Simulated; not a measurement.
A structure of (PbSe)7/(SnSe)7 rock salt (110) superlattice on PbSe (SnSe held in this type, which need not be the stable form) off equilibrium:

```xyz
28
Lattice="4.3973 0.0000 0.0000 0.0000 6.2146 0.0000 0.0000 0.0000 30.1494" Properties=species:S:1:pos:R:3 pbc="T T T"
Pb     0.0000     0.0000     0.0000
Se     0.0000     3.1073     0.0000
Pb     2.1987     3.1073     2.1987
Se     2.1987     0.0000     2.1987
Pb     0.0000     0.0000     4.3973
Se     0.0000     3.1073     4.3973
Pb     2.1987     3.1073     6.5960
Se     2.1987     0.0000     6.5960
Pb     0.0000     0.0000     8.7947
Se     0.0000     3.1073     8.7947
Pb     2.1987     3.1073    10.9934
Se     2.1987     0.0000    10.9934
Pb     0.0000     0.0000    13.1920
Se     0.0000     3.1073    13.1920
Sn     2.1987     3.1073    15.3455
Se     2.1987     0.0000    15.3455
Sn     0.0000     0.0000    17.4539
Se     0.0000     3.1073    17.4539
Sn     2.1987     3.1073    19.5623
Se     2.1987     0.0000    19.5623
Sn     0.0000     0.0000    21.6707
Se     0.0000     3.1073    21.6707
Sn     2.1987     3.1073    23.7791
Se     2.1987     0.0000    23.7791
Sn     0.0000     0.0000    25.8875
Se     0.0000     3.1073    25.8875
Sn     2.1987     3.1073    27.9959
Se     2.1987     0.0000    27.9959
```

The numbers are results of PBE (plane waves to 420 eV, PAW), not measurements. Spin–orbit coupling is left out. Its k-point mesh 7×5×1, Fermi–Dirac width 0.01 eV.

**Question.** What forces act on the atoms (eV/Å, in the order given), and what is the pressure?

**Answer.** 
```tsv
atom	Fx	Fy	Fz
Pb1	0.000	0.000	0.117
Se2	0.000	0.000	-0.139
Pb3	0.000	0.000	0.023
Se4	0.000	0.000	0.009
Pb5	0.000	0.000	0.003
Se6	0.000	0.000	-0.008
Pb7	0.000	0.000	0.000
Se8	0.000	0.000	0.000
Pb9	0.000	0.000	-0.003
Se10	0.000	0.000	0.008
Pb11	0.000	0.000	-0.023
Se12	0.000	0.000	-0.009
Pb13	0.000	0.000	-0.117
Se14	0.000	0.000	0.139
Sn15	0.000	0.000	-0.101
Se16	0.000	0.000	0.145
Sn17	0.000	0.000	-0.010
Se18	0.000	0.000	-0.014
Sn19	0.000	0.000	0.000
Se20	0.000	0.000	0.005
Sn21	0.000	0.000	0.000
Se22	0.000	0.000	0.000
Sn23	0.000	0.000	0.000
Se24	0.000	0.000	-0.005
Sn25	0.000	0.000	0.010
Se26	0.000	0.000	0.014
Sn27	0.000	0.000	0.101
Se28	0.000	0.000	-0.145
```

Pressure: -0.72 GPa.
